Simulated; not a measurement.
The reference is TiO$_{2}$ in the rutile structure (space group P4_2/mnm, No. 136; a = 4.5973 Å, c = 2.9543 Å).

Calculations: r2SCAN (PAW; 500 eV plane waves; no spin-orbit coupling), earlier PAW set.

For the base:

| Quantity | Value |
|---|---|
| Band gap | 2.22 eV |
| Electron mass | 0.58, 1.2, 1.2 mₑ (at Γ) |
| Valence-band top at Γ | 0.00, -0.47, -0.47 eV |

Modification: every lattice vector is shortened by 2.50 %; the atoms relax in the strained cell.

Task: Estimate the effect on the energy relative to the base, band gap, electron mass and valence-band top at Γ.

Result: The energy increases by 48 meV/atom; the band gap goes up by 0.114 eV (2.22 eV → 2.34 eV); the electron mass (principal values) changes from 0.58, 1.2, 1.2 mₑ (at Γ) to 0.54, 1.1, 1.1 mₑ (at Γ); the valence-band top at Γ (three highest levels, from the VBM) becomes 0.00, -0.52, -0.52 eV (base: 0.00, -0.47, -0.47 eV).

Effective masses come from finite differences of ±0.01 Å⁻¹. No phonon test of stability was made. All final runs are without spin polarisation.
